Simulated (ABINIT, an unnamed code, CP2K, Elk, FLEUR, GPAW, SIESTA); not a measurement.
# Code comparison for MgSe (F-43m, 2 atoms in the cell)

Self-consistent single point.

```yaml
crystal:
  lattice:
    - [0.00000, 2.96893, 2.96893]
    - [2.96893, 0.00000, 2.96893]
    - [2.96893, 2.96893, 0.00000]
  atoms:
    - { symbol: Mg, position: [0.00000, 0.00000, 0.00000] }
    - { symbol: Se, position: [0.25000, 0.25000, 0.25000] }
```

Shared settings, as the unnamed code writes them: kpoints.mp_grid.grid = 7 7 7; scf.occupations.method = fermi_dirac; scf.occupations.width = 0.02 eV. Potentials and cutoffs stand in the table.

```csv
code,model,pressure (GPa),gap on the mesh (eV),cutoff
FLEUR,"LDA (Perdew-Zunger), all-electron FLAPW (FLEUR), scalar-relativistic valence",–,2.463,Kmax 4.5 1/bohr
SIESTA,"LDA PW92, numerical atomic orbitals DZP, PseudoDojo LDA standard norm-conserving potentials (rewritten from UPF to PSML)",0.26,2.480,grid 350 Ry
ABINIT,"LDA (PW92), PAW (JTH v2.0 LDA PAW)",-1.62,2.404,544 eV
CP2K,"LDA (Pade form), GPW, DZVP-MOLOPT-SR-GTH basis, GTH-PADE potentials (GTH_POTENTIALS)",-0.46,2.280,grid 1000 Ry
GPAW,"LDA (Perdew-Wang 92), GPAW PAW datasets LDA (gpaw-data 1.0.1)",-1.57,2.410,800 eV
Elk,"LDA (PW92), all-electron FP-LAPW, Elk's shipped species files, APW+lo basis with extra local orbitals",–,2.405,rgkmax 8
unnamed code,"LDA (PW92), PAW files made with PBE",-1.61,2.402,default
```

A dash marks a value that a program does not give, or that is left out as unsure.

Gaps are read on the mesh.

The spread over the programs that give each value: pressure within 1.88 GPa; gap on the mesh within 0.200 eV.

SIESTA and CP2K use small atom-centred bases, whose incompleteness enters pressures, forces and empty levels differently from a plane-wave cutoff. FLEUR and Elk treat all electrons, but the usual bases taken here (sphere radii, linearisation, local orbitals, empty states) were not tested for convergence, so the values are no reference for the others. The unnamed code's pressure is given at a fixed set of plane waves, as the other plane-wave codes print theirs. In the pressure, SIESTA (by 1.87) and CP2K (by 1.15) lie more than 1 GPa from the median of the plane-wave programs. In the gap, CP2K (by 0.124) lies more than 0.12 eV from the median of the plane-wave programs.

The starting cell comes from a database of computed structures (which also holds hypothetical and non-ambient phases and stackings), without a prior relaxation at this level.

Keys are those of the unnamed code.
